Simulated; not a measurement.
CsCl-type AlPd (structure not from a measured cell), treated with PBE (PAW).

Run with plane-wave cutoff 500 eV, 18×18×18 k mesh, Fermi–Dirac smearing 0.1 eV, scalar-relativistic PAW data made under PBE.

Computed at the level's own relaxed cell.

Problem. Give the computed equilibrium volume per atom and lattice constant a.

Solution. 
equilibrium volume per atom: 14.56 Å³/atom
lattice constant a: 3.076 Å

The run finds no gap.

Note: the relaxation could not lower the start's symmetry, so the cell can be a saddle point above a distorted one.

Computed values are for the static lattice.

Computing time: around 40 core-seconds (rough).
